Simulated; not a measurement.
Response to strain in CaCl2

The parent structure is CaCl2 (space group Pnnm, No. 58; a = 6.1968 Å, b = 6.4202 Å, c = 4.1255 Å). Axes: x, y, z lie along a, b, c of the conventional cell.

Strains are applied to the cell and any free atomic positions relax; under biaxial strain the out-of-plane vector relaxes too.

Level of theory: Kohn–Sham DFT with the PBEsol functional, run with PAW and 420 eV plane waves, no SOC.

Notes on the quantities. pressure: mean of the normal stresses, compression positive.

```json
[
 {"case": "base", "pressure": "0.00 GPa", "volume per atom": "27.35 Å³"},
 {"case": "biaxial strain −3.92 %, plane normal [001], relaxed out of plane", "pressure": "1.27 GPa", "volume per atom": "25.99 Å³"},
 {"case": "biaxial strain −0.90 %, plane normal [001], relaxed out of plane", "pressure": "(withheld)", "volume per atom": "(withheld)"},
 {"case": "biaxial strain +1.92 %, plane normal [001], relaxed out of plane", "pressure": "(withheld)", "volume per atom": "28.09 Å³"},
 {"case": "isotropic strain +1.90 %", "pressure": "(withheld)", "volume per atom": "28.94 Å³"}
]
```

Question: Complete the table.

Answer: 
- biaxial strain −0.90 %, plane normal [001], relaxed out of plane, pressure: 0.24 GPa
- biaxial strain −0.90 %, plane normal [001], relaxed out of plane, volume per atom: 27.01 Å³
- biaxial strain +1.92 %, plane normal [001], relaxed out of plane, pressure: -0.50 GPa
- isotropic strain +1.90 %, pressure: -1.40 GPa

No phonon test of stability was made.
